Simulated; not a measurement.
**Carrier properties of CdS (F-43m)**

Here is the system:

```xyz
2
Lattice="0.0000 2.9389 2.9389 2.9389 0.0000 2.9389 2.9389 2.9389 0.0000" Properties=species:S:1:pos:R:3 pbc="T T T"
Cd     0.0000     0.0000     0.0000
S      1.4695     1.4695     1.4695
```

The numbers are results of r2SCAN with spin-orbit coupling, rigid bands (plane waves, PAW), not measurements. Geometry: cell and atoms relaxed with r2SCAN.

The band gap is 1.53 eV, the electron conductivity mass (300 K, dilute) is 0.165 mₑ and the hole conductivity mass (300 K, dilute) is 0.98 mₑ. The effective density of states N_c (300 K) comes out as 1.6e18 cm⁻³, the effective density of states N_v (300 K) comes out as 6.2e19 cm⁻³ and the density-of-states mass, electrons is 0.161 mₑ. The density-of-states mass, holes is 1.83 mₑ, the Seebeck coefficient, n-type 1e19 cm⁻³, 300 K is -98 μV/K and the best n-type power factor at 300 K for τ = 10 fs (best axis; densities from 1e16 to 1e21 cm⁻³ tried, whether or not they can be reached) comes out as 1.51 μW/(cm·K²) at 3e18 cm⁻³. The Seebeck coefficient, p-type 1e19 cm⁻³, 300 K is 401 μV/K. The best p-type power factor at 300 K for τ = 10 fs (best axis; densities from 1e16 to 1e21 cm⁻³ tried, whether or not they can be reached) is 16.7 μW/(cm·K²) at 3e20 cm⁻³.

Rigid bands; masses and Seebeck coefficients take one relaxation time τ for all states and one kind of carrier; polarons and phonon drag are left out.

CdS (F-43m) is not the form stable at room temperature and pressure; it is a metastable, high-pressure, high- or low-temperature or hypothetical form.
